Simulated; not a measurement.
Start of a relaxation of fcc Pt (1 1 0) on wurtzite ZnO (0 0 1) (film strained to the substrate, started from cuts of the bulks and a machine-learned relaxation), prepared with a machine-learned potential:

```yaml
crystal:
  lattice:
    - [8.67671, 0.00000, 0.06258]
    - [1.85929, 5.36732, 0.10064]
    - [-0.92822, -1.14283, 27.28333]
  atoms:
    - { symbol: Zn, position: [0.60324, 0.62847, 0.05106] }
    - { symbol: Zn, position: [0.20393, 0.82375, 0.05559] }
    - { symbol: Zn, position: [0.41579, 0.22056, 0.05108] }
    - { symbol: Zn, position: [0.01038, 0.42706, 0.05226] }
    - { symbol: Zn, position: [0.81450, 0.01940, 0.05605] }
    - { symbol: Zn, position: [0.81293, 0.36853, 0.15059] }
    - { symbol: Zn, position: [0.41665, 0.56059, 0.15015] }
    - { symbol: Zn, position: [0.61199, 0.96285, 0.15046] }
    - { symbol: Zn, position: [0.21575, 0.16667, 0.15061] }
    - { symbol: Zn, position: [0.01434, 0.76298, 0.14912] }
    - { symbol: O, position: [0.61216, 0.62862, 0.12602] }
    - { symbol: O, position: [0.21607, 0.82864, 0.12977] }
    - { symbol: O, position: [0.41386, 0.22728, 0.12604] }
    - { symbol: O, position: [0.01319, 0.42417, 0.12793] }
    - { symbol: O, position: [0.81017, 0.03167, 0.13006] }
    - { symbol: O, position: [0.80658, 0.35392, 0.03310] }
    - { symbol: O, position: [0.40073, 0.55626, 0.03006] }
    - { symbol: O, position: [0.61617, 0.94910, 0.02988] }
    - { symbol: O, position: [0.21024, 0.15126, 0.03262] }
    - { symbol: O, position: [0.00817, 0.75391, 0.03922] }
    - { symbol: Zn, position: [0.61887, 0.63998, 0.24797] }
    - { symbol: Zn, position: [0.21937, 0.83854, 0.24682] }
    - { symbol: Zn, position: [0.41986, 0.24036, 0.24782] }
    - { symbol: Zn, position: [0.01911, 0.44103, 0.24734] }
    - { symbol: Zn, position: [0.81975, 0.03889, 0.24693] }
    - { symbol: Zn, position: [0.82486, 0.37816, 0.34444] }
    - { symbol: Zn, position: [0.42412, 0.58037, 0.34555] }
    - { symbol: Zn, position: [0.62534, 0.97884, 0.34462] }
    - { symbol: Zn, position: [0.22460, 0.17792, 0.34345] }
    - { symbol: Zn, position: [0.02498, 0.77978, 0.34519] }
    - { symbol: O, position: [0.62283, 0.64266, 0.32164] }
    - { symbol: O, position: [0.22348, 0.84092, 0.32082] }
    - { symbol: O, position: [0.42416, 0.24390, 0.32147] }
    - { symbol: O, position: [0.02296, 0.44431, 0.32119] }
    - { symbol: O, position: [0.82394, 0.04196, 0.32098] }
    - { symbol: O, position: [0.81737, 0.37165, 0.22465] }
    - { symbol: O, position: [0.41916, 0.56872, 0.22414] }
    - { symbol: O, position: [0.61723, 0.96949, 0.22443] }
    - { symbol: O, position: [0.21871, 0.17096, 0.22471] }
    - { symbol: O, position: [0.01813, 0.76982, 0.22387] }
    - { symbol: Zn, position: [0.63298, 0.64800, 0.44247] }
    - { symbol: Zn, position: [0.22992, 0.85367, 0.44315] }
    - { symbol: Zn, position: [0.42754, 0.24678, 0.44138] }
    - { symbol: Zn, position: [0.03250, 0.44466, 0.44131] }
    - { symbol: Zn, position: [0.82735, 0.05083, 0.44248] }
    - { symbol: Zn, position: [0.84182, 0.37429, 0.54441] }
    - { symbol: Zn, position: [0.43684, 0.57974, 0.53723] }
    - { symbol: Zn, position: [0.62952, 0.98039, 0.54472] }
    - { symbol: Zn, position: [0.23593, 0.17727, 0.55473] }
    - { symbol: Zn, position: [0.03344, 0.78146, 0.53734] }
    - { symbol: O, position: [0.64538, 0.63741, 0.51535] }
    - { symbol: O, position: [0.23382, 0.84821, 0.51620] }
    - { symbol: O, position: [0.42393, 0.24199, 0.51359] }
    - { symbol: O, position: [0.04402, 0.43224, 0.51355] }
    - { symbol: O, position: [0.82233, 0.04865, 0.51536] }
    - { symbol: O, position: [0.82960, 0.37776, 0.41798] }
    - { symbol: O, position: [0.42906, 0.58038, 0.41927] }
    - { symbol: O, position: [0.62795, 0.97875, 0.41807] }
    - { symbol: O, position: [0.22859, 0.17676, 0.41658] }
    - { symbol: O, position: [0.02830, 0.78086, 0.41902] }
    - { symbol: Pt, position: [0.73876, 0.41949, 0.65768] }
    - { symbol: Pt, position: [0.74247, 0.91771, 0.65772] }
    - { symbol: Pt, position: [0.24062, 0.67142, 0.65814] }
    - { symbol: Pt, position: [0.24050, 0.17734, 0.65346] }
    - { symbol: Pt, position: [0.98515, 0.55289, 0.61192] }
    - { symbol: Pt, position: [0.98833, 0.05474, 0.61421] }
    - { symbol: Pt, position: [0.48824, 0.80487, 0.61412] }
    - { symbol: Pt, position: [0.49103, 0.29987, 0.61190] }
    - { symbol: Pt, position: [0.74684, 0.88948, 0.75977] }
    - { symbol: Pt, position: [0.74645, 0.38977, 0.75968] }
    - { symbol: Pt, position: [0.24530, 0.14131, 0.75864] }
    - { symbol: Pt, position: [0.24541, 0.63964, 0.75990] }
    - { symbol: Pt, position: [0.99377, 0.02585, 0.71150] }
    - { symbol: Pt, position: [0.99403, 0.52527, 0.71006] }
    - { symbol: Pt, position: [0.49279, 0.27557, 0.71002] }
    - { symbol: Pt, position: [0.49291, 0.77634, 0.71136] }
    - { symbol: Pt, position: [0.75431, 0.37313, 0.86017] }
    - { symbol: Pt, position: [0.75731, 0.87116, 0.86032] }
    - { symbol: Pt, position: [0.24554, 0.62687, 0.86047] }
    - { symbol: Pt, position: [0.24876, 0.12651, 0.85977] }
    - { symbol: Pt, position: [0.99895, 0.50449, 0.81020] }
    - { symbol: Pt, position: [0.99928, 0.00623, 0.81103] }
    - { symbol: Pt, position: [0.49839, 0.75579, 0.81007] }
    - { symbol: Pt, position: [0.49843, 0.25511, 0.80929] }
    - { symbol: Pt, position: [0.73537, 0.88354, 0.95705] }
    - { symbol: Pt, position: [0.76187, 0.37000, 0.95600] }
    - { symbol: Pt, position: [0.25151, 0.12507, 0.95556] }
    - { symbol: Pt, position: [0.27837, 0.61125, 0.95688] }
    - { symbol: Pt, position: [0.00437, 0.98932, 0.91467] }
    - { symbol: Pt, position: [0.00414, 0.50371, 0.91444] }
    - { symbol: Pt, position: [0.50547, 0.24495, 0.90898] }
    - { symbol: Pt, position: [0.50340, 0.74609, 0.90955] }
```

Method: PBE (plane waves to 420 eV, PAW). Scalar-relativistic, without spin–orbit coupling; the runs are not spin-polarised. Its k-point mesh 3×5×1, Fermi–Dirac width 0.05 eV.

Held fixed: cell quantities a, b, gamma; free forces relaxed under 0.04 eV/Å.

### Question
What does it relax into, and how much energy is released?

### Answer
The energy falls by 0.600 eV, and the end has space group P1.

```yaml
crystal:
  lattice:
    - [8.67611, -0.00139, 0.11996]
    - [1.85826, 5.36495, 0.19864]
    - [-0.74794, -0.70752, 27.34048]
  atoms:
    - { symbol: Zn, position: [0.60026, 0.64656, 0.05139] }
    - { symbol: Zn, position: [0.20164, 0.84707, 0.05697] }
    - { symbol: Zn, position: [0.42025, 0.23651, 0.05141] }
    - { symbol: Zn, position: [0.01030, 0.44562, 0.05232] }
    - { symbol: Zn, position: [0.81939, 0.03826, 0.05697] }
    - { symbol: Zn, position: [0.81353, 0.37471, 0.15071] }
    - { symbol: Zn, position: [0.41657, 0.56634, 0.15069] }
    - { symbol: Zn, position: [0.61365, 0.96766, 0.15076] }
    - { symbol: Zn, position: [0.21664, 0.17306, 0.15079] }
    - { symbol: Zn, position: [0.01510, 0.76667, 0.15052] }
    - { symbol: O, position: [0.61145, 0.63836, 0.12533] }
    - { symbol: O, position: [0.21559, 0.83814, 0.12985] }
    - { symbol: O, position: [0.41622, 0.23585, 0.12537] }
    - { symbol: O, position: [0.01400, 0.43358, 0.12719] }
    - { symbol: O, position: [0.81247, 0.03961, 0.12984] }
    - { symbol: O, position: [0.80441, 0.37690, 0.03320] }
    - { symbol: O, position: [0.39615, 0.58063, 0.03007] }
    - { symbol: O, position: [0.62212, 0.96769, 0.03000] }
    - { symbol: O, position: [0.21436, 0.17178, 0.03307] }
    - { symbol: O, position: [0.00952, 0.77393, 0.03672] }
    - { symbol: Zn, position: [0.61946, 0.63305, 0.24791] }
    - { symbol: Zn, position: [0.22015, 0.83268, 0.24697] }
    - { symbol: Zn, position: [0.42040, 0.23316, 0.24773] }
    - { symbol: Zn, position: [0.01978, 0.43338, 0.24727] }
    - { symbol: Zn, position: [0.81984, 0.03320, 0.24687] }
    - { symbol: Zn, position: [0.82521, 0.36200, 0.34381] }
    - { symbol: Zn, position: [0.42444, 0.56295, 0.34473] }
    - { symbol: Zn, position: [0.62479, 0.96311, 0.34400] }
    - { symbol: Zn, position: [0.22457, 0.16263, 0.34333] }
    - { symbol: Zn, position: [0.02448, 0.76282, 0.34426] }
    - { symbol: O, position: [0.62318, 0.63008, 0.32122] }
    - { symbol: O, position: [0.22370, 0.82904, 0.32070] }
    - { symbol: O, position: [0.42390, 0.23097, 0.32097] }
    - { symbol: O, position: [0.02338, 0.43079, 0.32068] }
    - { symbol: O, position: [0.82357, 0.02980, 0.32056] }
    - { symbol: O, position: [0.81788, 0.36902, 0.22420] }
    - { symbol: O, position: [0.41960, 0.56578, 0.22399] }
    - { symbol: O, position: [0.61801, 0.96622, 0.22409] }
    - { symbol: O, position: [0.21956, 0.16797, 0.22429] }
    - { symbol: O, position: [0.01885, 0.76683, 0.22417] }
    - { symbol: Zn, position: [0.63263, 0.62503, 0.44059] }
    - { symbol: Zn, position: [0.22907, 0.82968, 0.44037] }
    - { symbol: Zn, position: [0.42757, 0.22427, 0.44110] }
    - { symbol: Zn, position: [0.03132, 0.42285, 0.44106] }
    - { symbol: Zn, position: [0.82686, 0.02814, 0.44066] }
    - { symbol: Zn, position: [0.83666, 0.34831, 0.54240] }
    - { symbol: Zn, position: [0.43472, 0.55518, 0.53455] }
    - { symbol: Zn, position: [0.63277, 0.95021, 0.54194] }
    - { symbol: Zn, position: [0.23422, 0.14450, 0.54801] }
    - { symbol: Zn, position: [0.03314, 0.75544, 0.53498] }
    - { symbol: O, position: [0.64232, 0.61508, 0.51387] }
    - { symbol: O, position: [0.23277, 0.82534, 0.51360] }
    - { symbol: O, position: [0.42592, 0.21961, 0.51438] }
    - { symbol: O, position: [0.03988, 0.41289, 0.51427] }
    - { symbol: O, position: [0.82414, 0.02455, 0.51388] }
    - { symbol: O, position: [0.83015, 0.35891, 0.41722] }
    - { symbol: O, position: [0.42919, 0.55942, 0.41839] }
    - { symbol: O, position: [0.62672, 0.96085, 0.41739] }
    - { symbol: O, position: [0.22827, 0.16045, 0.41655] }
    - { symbol: O, position: [0.02738, 0.76031, 0.41802] }
    - { symbol: Pt, position: [0.73859, 0.40557, 0.65537] }
    - { symbol: Pt, position: [0.74305, 0.90372, 0.65604] }
    - { symbol: Pt, position: [0.24051, 0.65509, 0.65761] }
    - { symbol: Pt, position: [0.24081, 0.15458, 0.65427] }
    - { symbol: Pt, position: [0.98860, 0.53033, 0.61547] }
    - { symbol: Pt, position: [0.99013, 0.03069, 0.61481] }
    - { symbol: Pt, position: [0.48740, 0.78201, 0.61432] }
    - { symbol: Pt, position: [0.48868, 0.27977, 0.61480] }
    - { symbol: Pt, position: [0.74675, 0.90682, 0.76124] }
    - { symbol: Pt, position: [0.74625, 0.40754, 0.76033] }
    - { symbol: Pt, position: [0.24597, 0.15795, 0.75991] }
    - { symbol: Pt, position: [0.24506, 0.65823, 0.76180] }
    - { symbol: Pt, position: [0.99409, 0.03456, 0.71307] }
    - { symbol: Pt, position: [0.99275, 0.53444, 0.71264] }
    - { symbol: Pt, position: [0.49489, 0.28362, 0.71173] }
    - { symbol: Pt, position: [0.49282, 0.78495, 0.71222] }
    - { symbol: Pt, position: [0.75097, 0.40127, 0.86152] }
    - { symbol: Pt, position: [0.75346, 0.89981, 0.86297] }
    - { symbol: Pt, position: [0.24842, 0.65242, 0.86305] }
    - { symbol: Pt, position: [0.25102, 0.15092, 0.86146] }
    - { symbol: Pt, position: [0.99854, 0.52858, 0.81113] }
    - { symbol: Pt, position: [0.99815, 0.02946, 0.81173] }
    - { symbol: Pt, position: [0.49882, 0.77932, 0.81007] }
    - { symbol: Pt, position: [0.49834, 0.27925, 0.80948] }
    - { symbol: Pt, position: [0.73523, 0.91180, 0.95951] }
    - { symbol: Pt, position: [0.76359, 0.39611, 0.95697] }
    - { symbol: Pt, position: [0.24740, 0.15347, 0.95693] }
    - { symbol: Pt, position: [0.27656, 0.64014, 0.95947] }
    - { symbol: Pt, position: [0.00318, 0.01931, 0.91441] }
    - { symbol: Pt, position: [0.00366, 0.53032, 0.91417] }
    - { symbol: Pt, position: [0.50307, 0.27574, 0.91077] }
    - { symbol: Pt, position: [0.50370, 0.77562, 0.91106] }
```
